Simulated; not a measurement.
Start of a relaxation of Mg-slab on MoSe2 (a run towards one local minimum of the spacing) (MoSe2 trigonal-prismatic (1H); facing atoms over hollows or bridges; layers strained to one cell):

```
CELL_PARAMETERS angstrom
      3.28228     0.00000     0.00000
     -1.64114     2.84254     0.00000
      0.00000     0.00000    31.92000
ATOMIC_POSITIONS crystal
  Se 0.66667 0.33333 0.28195
  Mo 0.33333 0.66667 0.33427
  Se 0.66667 0.33333 0.38659
  Mg 0.33333 0.66667 0.47744
  Mg 0.66667 0.33333 0.55764
  Mg 0.33333 0.66667 0.63784
  Mg 0.66667 0.33333 0.71805
```

All values below come from PBE+D3(BJ) (plane waves to 420 eV, PAW). Spin–orbit coupling is left out; the runs are not spin-polarised. Its k-point mesh 15×15×1, Fermi–Dirac width 0.05 eV. A dipole correction is on.

Held fixed: the whole cell; x and y of atoms 6, 7 are held; free forces relaxed under 0.012 eV/Å.

Task: What does it relax into, and how much energy is released?

Result: The energy falls by 0.094 eV, and the end has space group P3m1, which the start had and the run cannot lower; the largest move of an atom within the cell is 0.420 Å (Se3).

```
CELL_PARAMETERS angstrom
      3.28228     0.00000     0.00000
     -1.64114     2.84254     0.00000
      0.00000     0.00000    31.92000
ATOMIC_POSITIONS crystal
  Se 0.66667 0.33333 0.29334
  Mo 0.33333 0.66667 0.34569
  Se 0.66667 0.33333 0.39975
  Mg 0.33333 0.66667 0.47289
  Mg 0.66667 0.33333 0.54975
  Mg 0.33333 0.66667 0.62676
  Mg 0.66667 0.33333 0.70561
```
